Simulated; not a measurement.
# What isotropic strain −3.00 % does to In2HgTe4

Base system: In₂HgTe₄ (space group I-4, No. 82; a = 6.231 Å, c = 12.405 Å).

The change: an isotropic linear strain of −3.00 %; the atoms relax in the strained cell.

Level of theory: PBEsol, PAW, cutoff 420 eV, no spin-orbit coupling. k-mesh 8×8×8 (Γ-centred); smearing 0.05 eV (Fermi–Dirac).

The volume per atom drops by 3.005 Å³, from 34.41 Å³ to 31.40 Å³ and the space group remains I-4 (No. 82). The shortest interatomic distance shrinks by 0.043 Å, from 2.805 Å to 2.762 Å and the energy goes up by 27 meV/atom. The pressure (mean of the normal stresses, compression positive) goes from zero to 3.25 GPa and the band gap drops by 0.03 eV to 0.47 eV. The gap character is still direct at Γ and the mean gap deformation potential ΔEg/Δln V comes out as +0.3 eV. The electron mass changes from 0.096 mₑ along c, 0.047 mₑ across (at Γ) to 0.13 mₑ along c, 0.039 mₑ across (at Γ) and the valence-band top at Γ (three highest levels, from the VBM) goes from 0.00, 0.00, -0.28 eV to 0.00, 0.00, -0.49 eV. The largest internal atomic displacement is 0.095 Å.

Cost of the whole job for the changed cell (relaxation, final SCF and bands): around 9 core-minutes (rough).

With Hg and Te present, leaving out spin-orbit coupling can change the band edges. Masses are band curvatures over ±0.01 Å⁻¹ around the edge. No phonon test of stability was made.
